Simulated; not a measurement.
NiAs-type CoSb was calculated with LDA (PAW).

Run with plane-wave cutoff 520 eV, 18×18×12 k mesh (along the axes of the cell as run), Fermi–Dirac smearing 0.05 eV, no spin polarisation, scalar-relativistic PAW data made under PBE.

Energies at three volumes about the minimum:

```json
[
 {"V (Å³/atom)": "15.477", "E − E_lowest (meV/atom)": "3.35"},
 {"V (Å³/atom)": "15.792", "E − E_lowest (meV/atom)": "0.00"},
 {"V (Å³/atom)": "16.108", "E − E_lowest (meV/atom)": "3.10"}
]
```

Q: Fit a parabola by hand: where is the minimum, and what is the bulk modulus?

A: Slopes: (0.00 − 3.35)/(15.792 − 15.477) = -10.635 and (3.10 − 0.00)/(16.108 − 15.792) = 9.810 meV/Å³. Curvature E″ = 2 × (9.810 − (-10.635))/(16.108 − 15.477) = 64.802 meV/Å⁶. From the middle of the first interval, the slope vanishes at V0 = 15.6345 − (-10.635)/64.802 = 15.799 Å³/atom. B = V0 E″ = 15.799 × 64.802 meV/Å³ × 0.1602 GPa per meV/Å³ = 164 GPa. The full Birch–Murnaghan fit to all volumes gives V0 = 15.792 Å³/atom and B0 = 163 GPa.

Shape and atoms are relaxed at each volume.

Note: the bulk modulus comes from volumes at which shape and atoms were relaxed.
